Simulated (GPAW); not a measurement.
**GPAW run on SrO (Fm-3m, 2 atoms in the cell): self-consistent single point**

Method: PBEsol, GPAW PAW datasets PBEsol (made by gpaw-setup) (plane waves; GPAW).

Input:

```python
from ase import Atoms
from ase.units import GPa
from gpaw import GPAW, PW, FermiDirac

atoms = Atoms(['Sr', 'O'],
              cell=[[0.000000, 2.567100, 2.567100],
                    [2.567100, 0.000000, 2.567100],
                    [2.567100, 2.567100, 0.000000]],
              positions=[[0.000000, 0.000000, 0.000000],
                         [2.567100, 2.567100, 2.567100]],
              pbc=True)

calc = GPAW(mode=PW(950),
            xc='PBEsol',
            kpts=(5, 5, 5),
            occupations=FermiDirac(0.05),
            nbands=-6,
            convergence={'density': 1e-05, 'bands': -4},
            symmetry={'symmorphic': False, 'tolerance': 0.0005},
            maxiter=150)

atoms.calc = calc

energy = atoms.get_potential_energy()
print('Energy (eV):', round(energy, 6))
forces = atoms.get_forces()
print('Forces (eV/Ang):')
print(forces.round(5))
stress = atoms.get_stress()
print('Stress (GPa, Voigt):', (stress / GPa).round(4))
```

The program printed (abridged):

```
Input parameters:
  convergence: {bands: -4,
                density: 1e-05}
  kpts: [5 5 5]
  maxiter: 150
  mode: {ecut: 950.0,
         name: pw}
  nbands: -6
  occupations: {fixmagmom: False,
                name: fermi-dirac,
                width: 0.05}
  symmetry: {symmorphic: False,
             tolerance: 0.0005}
  xc: PBEsol

species:
  Sr:
    name: Strontium
    Z: 38.0
    valence: 10
    core: 28
    charge: 0.0
    file: Sr.PBEsol.gz

    # Using partial waves for Sr as LCAO basis

  O:
    name: Oxygen
    Z: 8.0
    valence: 6
    core: 2
    charge: 0.0
    file: O.PBEsol.gz

    # Using partial waves for O as LCAO basis

Reference energy: -88478.552581  # eV

Spin-paired calculation

Convergence criteria:
 Maximum [total energy] change in last 3 cyles: 0.0005 eV / valence electron
 Maximum integral of absolute [dens]ity change: 1e-05 electrons / valence electron
 Maximum integral of absolute [eigenst]ate change: 4e-08 eV^2 / valence electron
 Maximum number of scf [iter]ations: 150

Symmetries present (total): 48
Symmetries with fractional translations: 0
125 k-points: 5 x 5 x 5 Monkhorst-Pack grid
10 k-points in the irreducible part of the Brillouin zone
       k-points in crystal coordinates                weights
   0:     0.00000000    0.00000000    0.00000000          1/125
   1:     0.20000000    0.20000000    0.00000000          6/125
   2:     0.20000000    0.20000000    0.20000000          8/125
   [... 7 lines left out ...]

Wave functions: Plane wave expansion
  Cutoff energy: 950.000 eV
  Number of coefficients (min, max): 2220, 2258
  Pulay-stress correction: 0.000000 eV/Ang^3 (de/decut=0.000000)

Occupation numbers: Fermi-Dirac:
  width: 0.0500  # eV

Eigensolver

Densities:
  Coarse grid: 27*27*27 grid
  Fine grid: 54*54*54 grid
  Total Charge: 0.000000

Density mixing:
  Method: separate
  Backend: pulay
  Linear mixing parameter: 0.05
  old densities: 5
  Damping of long wavelength oscillations: 50

Hamiltonian:
  XC and Coulomb potentials evaluated on a 54*54*54 grid
  External potential:
    NoExternalPotential

XC parameters: PBEsol with 2 nearest neighbor stencil

Number of atoms: 2
Number of atomic orbitals: 9
Number of bands in calculation: 14
Number of valence electrons: 16
Bands to converge: 10

Density initialized from atomic densities
  9 bands from LCAO basis set
  5 bands from random numbers

Atomic positions and initial magnetic moments

Positions:
   0 Sr     0.000000    0.000000    0.000000    ( 0.0000,  0.0000,  0.0000)
   1 O      2.567100    2.567100    2.567100    ( 0.0000,  0.0000,  0.0000)

Unit cell:
           periodic     x           y           z      points  spacing
  1. axis:    yes    0.000000    2.567100    2.567100    27     0.1098
  2. axis:    yes    2.567100    0.000000    2.567100    27     0.1098
  3. axis:    yes    2.567100    2.567100    0.000000    27     0.1098

  Lengths:   3.630428   3.630428   3.630428
  Angles:   60.000000  60.000000  60.000000

Effective grid spacing dv^(1/3) = 0.1198

     iter     time        total  log10-change:
                         energy   eigst   dens
iter:   1 --:--:--   -14.333838   +2.12
iter:   2 --:--:--   -13.879759   +0.62  -0.98
iter:   3 --:--:--   -12.929067   -0.60  -1.04
iter:   4 --:--:--   -12.882473   -1.58  -1.30
iter:   5 --:--:--   -12.884567   -2.13  -1.54
iter:   6 --:--:--   -12.884257c  -3.17  -2.38
iter:   7 --:--:--   -12.884896c  -3.26  -2.42
iter:   8 --:--:--   -12.884032c  -3.83  -2.66
iter:   9 --:--:--   -12.883900c  -4.35  -3.01
iter:  10 --:--:--   -12.883896c  -6.07  -3.38
iter:  11 --:--:--   -12.883896c  -6.97  -4.19
iter:  12 --:--:--   -12.883896c  -7.95c -4.35
iter:  13 --:--:--   -12.883896c  -7.92c -4.37
iter:  14 --:--:--   -12.883896c  -8.93c -4.49
iter:  15 --:--:--   -12.883896c  -8.07c -4.52
iter:  16 --:--:--   -12.883896c  -8.98c -4.68
iter:  17 --:--:--   -12.883896c  -9.20c -4.75
iter:  18 --:--:--   -12.883896c  -8.78c -4.82
iter:  19 --:--:--   -12.883896c  -9.51c -5.06c

Converged after 19 iterations.

Dipole moment: (0.000000, 0.000000, -0.000000) |e|*Ang

Energy contributions relative to reference atoms: (reference = -88478.552581)

Kinetic:        +14.560431
Potential:      -12.076859
External:        +0.000000
XC:             -15.223436
Entropy (-ST):   -0.000000
Local:           -0.144032
SIC:             +0.000000
--------------------------
Free energy:    -12.883896
Extrapolated:   -12.883896

Showing only first 2 kpts
 Kpt  Band  Eigenvalues  Occupancy
  0     6      4.97444    2.00000
  0     7      4.97444    2.00000
  0     8      8.86234    0.00000
  0     9     11.22082    0.00000

  1     6      4.85678    2.00000
  1     7      4.85678    2.00000
  1     8      9.79005    0.00000
  1     9     10.37674    0.00000

Fermi level: 5.99184

Gap: 3.433 eV
Transition (v -> c):
  (s=0, k=0, n=7, [0.00, 0.00, 0.00]) -> (s=0, k=7, n=8, [0.40, 0.40, 0.00])
Direct/indirect transitions are different
Direct gap: 3.531 eV
Transition at: (s=0, k=7, n=7, [0.40, 0.40, 0.00])
Energy (eV): -12.883896

Forces in eV/Ang:
  0 Sr    0.00000    0.00000    0.00000
  1 O     0.00000   -0.00000    0.00000

Stress tensor:
    -0.000095     0.000000     0.000000
     0.000000    -0.000095    -0.000000
     0.000000    -0.000000    -0.000095
Stress (GPa, Voigt): [-0.0153 -0.0153 -0.0153 -0.      0.      0.    ]
```

The run converged in 19 iterations. GPAW prints stress with tension positive.

At such cutoffs GPAW's stress carries a finite-basis (Pulay) error, which enters relaxed cells too; its log prints stress with tension positive.

The starting cell has typed, rounded lattice constants, without a prior relaxation at this level. Its lattice was rescaled by up to half a per cent.
